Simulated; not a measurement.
Base system: Pd in the fcc (Cu type) structure (space group Fm-3m, No. 225; relaxed with 0.1 eV smearing).

```
Pd
1.0
    0.00000     1.97275     1.97275
    1.97275     0.00000     1.97275
    1.97275     1.97275     0.00000
Pd
1
Direct
  0.00000   0.00000   0.00000
```

Cartesian axes are those of the cell as printed.

Level of theory: PBE (plane waves to 420 eV, PAW, scalar-relativistic without spin-orbit coupling).

Strains are applied to the cell and any free atomic positions relax; under biaxial strain the out-of-plane vector relaxes too.

One change was made to it. Results:

The pressure (mean of the normal stresses, compression positive) goes from zero to -2.4 GPa; the shortest interatomic distance shrinks by 0.0274 Å to 2.762 Å.

Question: Name the change that was made.
(A) biaxial strain +4.48 %, plane normal [001], relaxed out of plane
(B) biaxial strain +3.65 %, plane normal [110], relaxed out of plane
(C) uniaxial strain ε_xx = −4.12 %

Answer: A, biaxial strain +4.48 %, plane normal [001], relaxed out of plane. For comparison, the pressure in the other runs: biaxial strain +3.65 %, plane normal [110], relaxed out of plane gives -5.7 GPa; uniaxial strain ε_xx = −4.12 % gives 7.9 GPa.

A biaxial case was relaxed in a doubled cell and then solved in the primitive one. Whether these cells are dynamically stable was not tested. All final runs are without spin polarisation. Pd lies near a magnetic instability that expansion can trigger; it was not tested.

The program is a first-principles code.
